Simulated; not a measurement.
A computed series for CaS: response to strain

Start from CaS in the rock salt structure (space group Fm-3m, No. 225; a = 5.712 Å). Axes: x, y, z lie along the cube axes.

Strains are applied to the cell and any free atomic positions relax; under biaxial strain the out-of-plane vector relaxes too.

The values are results of PBE, PAW, 420 eV (spin-orbit coupling left out), not measurements.

| biaxial strain, plane normal [111], relaxed out of plane (%) | out-of-plane strain (%) |
|---|---|
| 0 | 0.00 |
| 0.42 | -0.29 |
| 0.83 | ? |
| 1.25 | -0.86 |
| 1.67 | -1.15 |
| 2.08 | -1.43 |
| 2.5 | -1.72 |

Task: Fit ε⊥ = −νε + γε² (strains in %) to the rows shown and predict the withheld row.

Result: Least squares on the printed values gives ν = 0.69 (the biaxial Poisson response) and γ = 0.000 (largest residual 0.00 %); this predicts -0.57 %, and the run gives -0.57 %, in agreement.

Stability against distortions was not tested.
